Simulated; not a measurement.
O on the 1x1 (0001) surface of hcp Ru, one in a 2x1 cell, energies for each (12.8 Å²). Energies are against ½ O2(g), without zero-point or thermal terms; each row is named by its start.

Method: PBE (plane waves to 420 eV, PAW).

Set-up: 9 atoms, 6.3 Å thick at the start under the adsorbate (thin: gaps and levels are the slab's own); mesh 6x12x1; 0.1 eV smearing; dipole correction on; 4 atoms held, the rest relaxed; each run with such symmetry as its start has; spin where the adsorbate may keep a moment, no spin-orbit, no U, no dispersion correction.

A negative adsorption energy means that the adsorbate is more stable on the surface than in its reference. Heights count from the host atoms within 0.3 Å of the top one.

```csv
starting site,E_ads (eV),height (Å),nearest host atom (Å),bonded to,Δ work function (eV),lateral drift (Å),moment (μB)
top Ru,-2.32,1.22,Ru 1.99,3 Ru,0.99,1.6,0.0
hollow Ru-Ru-Ru,-2.32,1.22,Ru 1.99,3 Ru,1.00,0.0,–
hollow Ru-Ru-Ru over Ru at depth 2.1 Å,-2.57,1.20,Ru 1.99,3 Ru,0.79,0.1,–
bridge Ru-Ru (span 2.7 Å),-2.57,1.20,Ru 1.99,3 Ru,0.79,0.9,–
```
